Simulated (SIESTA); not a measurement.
Short convergence ladders for LuAg4 (I4, 5 atoms in the cell)

```xyz
5
Lattice="-3.3188 3.3188 2.0739 3.3188 -3.3188 2.0739 3.3188 3.3188 -2.0739" Properties=species:S:1:pos:R:3 pbc="T T T"
Lu     0.0000     0.0000     0.0500
Ag     2.0101     0.6517     2.0739
Ag     1.3087     2.6670     0.0000
Ag    -0.6517     2.0101     2.0739
Ag     3.9705     1.3087     0.0000
```

Base method: GGA PBEsol, numerical atomic orbitals DZP, PseudoDojo PBEsol standard norm-conserving potentials (rewritten from UPF to PSML) run with SIESTA.

Base settings: XC.functional = GGA; XC.authors = PBEsol; potentials = PseudoDojo PBEsol standard; PAO.BasisSize = DZP; PAO.EnergyShift = 0.005 Ry; MeshCutoff = 300 Ry; kgrid.MonkhorstPack = 3 3 3; OccupationFunction = MP; OccupationMPOrder = 0; ElectronicTemperature = 100 meV.

**The cutoff of the real-space grid**

The second cell is the first with its lattice scaled by 0.98. The real-space grid is chosen anew for each cell, so at one MeshCutoff the two can differ in their number of grid points, which makes their energy difference jump (as at 165 Ry).

The k-mesh stays at the base's, so the ladder's end is converged at best in this setting alone.

Only quantities that move along the ladder and can be compared are tabulated.

```csv
MeshCutoff,free energy less the last step's (meV/atom),energy of the compressed cell less the first (meV/atom),pressure (GPa),largest difference of a force vector from the last step's (eV/Å)
105 Ry (113 Ry used),-83.36,9.71,-1.88,0.131
120 Ry (128 Ry used),-53.87,7.73,-2.15,0.039
135 Ry (163 Ry used),-27.13,4.66,-2.58,0.013
165 Ry (201 Ry used),-15.30,-7.17,-2.76,0.003
210 Ry (289 Ry used),-5.65,2.47,-2.91,0.003
270 Ry (289 Ry used),-6.27,2.55,-2.91,0.001
300 Ry (314 Ry used),-4.58,0.87,-2.92,0.001
360 Ry (366 Ry used),-2.88,2.47,-2.97,0.002
600 Ry (650 Ry used),0.00,1.92,-3.00,0.000
```

Coarsest MeshCutoff that holds the free energy within 5 meV/atom: not settled: the last two steps still differ by 2.9 meV/atom, over half the tolerance, so the ladder does not show it.

Coarsest MeshCutoff that holds the pressure within 0.2 GPa of the last step, with all finer ones: 210 Ry (289 Ry used); the step before is off by 0.24 GPa.

Coarsest MeshCutoff that holds the forces within 0.005 eV/Å of the last step, with all finer ones: 165 Ry (201 Ry used); the step before is off by 0.013 eV/Å.

Two neighbours can agree and both be off: 210 Ry and 270 Ry differ by 0.62 meV/atom in the free energy, yet lie 5.65 and 6.27 meV/atom from the last step. Both ran at the same used cutoff of 289 Ry, so their agreement is no sign of convergence.

**The setting basis size**

Level: DFT, GGA PBEsol, numerical atomic orbitals TZDP, PseudoDojo PBEsol standard norm-conserving potentials (rewritten from UPF to PSML).

Moved along: PAO.BasisSize.

The second cell is the first with its lattice scaled by 0.98.

The mesh stays at the base's, so the ladder's end is converged at best in this setting alone.

The sets are ordered by size and need not be nested.

Only quantities that move along the ladder and can be compared are tabulated.

| basis (functions) | energy of the compressed cell less the first (meV/atom) | pressure (GPa) | largest difference of a force vector from the last step's (eV/Å) |
|---|---|---|---|
| SZ (57) | 40.79 | 2.98 | 0.484 |
| SZP (72) | 7.38 | -2.15 | 0.128 |
| DZ (94) | -12.48 | -4.74 | 0.039 |
| DZP (109) | 0.87 | -2.92 | 0.061 |
| TZP (146) | 3.05 | -2.51 | 0.041 |
| TZDP (161) | 5.20 | -2.33 | 0.000 |

Coarsest basis (functions) that holds the forces within 0.02 eV/Å: not settled: the last two steps still differ by 0.041 eV/Å, over half the tolerance, so the ladder does not show it.

Coarsest basis (functions) that holds the energy of the compressed cell less the first within 2 meV/atom: not settled: the last two steps still differ by 2.1 meV/atom, over half the tolerance, so the ladder does not show it.

Coarsest basis (functions) that holds the pressure within 1 GPa of the last step, with all finer ones: DZP (109); the step before is off by 2.4 GPa.

On the base run: the starting cell comes from a database of computed structures (which also holds hypothetical and non-ambient phases and stackings), without a prior relaxation at this level. Its lattice was rescaled by up to half a per cent. One atom was moved a little off its site on purpose. Values carry the incompleteness of an atom-centred basis. Without a gap this mesh is coarse (it stands for a supercell whose shortest vector is 12 Å).
